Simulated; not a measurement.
Take LiCl in the rock salt structure (space group Fm-3m, No. 225) as the base.

```xyz
2
Lattice="0.0000 2.5752 2.5752 2.5752 0.0000 2.5752 2.5752 2.5752 0.0000" Properties=species:S:1:pos:R:3 pbc="T T T"
Cl     0.0000     0.0000     0.0000
Li     2.5752     2.5752     2.5752
```

Cartesian axes are those of the cell as printed.

Computed with PBE, scalar-relativistic without spin-orbit coupling.

Base values:

```
Quantity               Value
-------------------  -------
Smallest direct gap  6.26 eV
```

It is then changed as follows: a free-standing slab of 6 layers (12 atoms, 2 a layer) is cut normal to the z axis, with 15 Å of vacuum and the in-plane cell held at bulk.

### Question
Estimate the effect on the gap character, excess energy per area of both faces and smallest direct gap.

### Answer
The gap character comes out as indirect, X → Γ; the excess energy per area of both faces (slab less bulk energy over the cell's area: twice a surface energy) is 0.25 J/m²; the smallest direct gap decreases by 0.35 eV to 5.91 eV.

Slab and bulk use different k-meshes, which limits the precision of the excess energy. Whether these cells are dynamically stable was not tested. k-point labels follow each cell's own Brillouin zone.
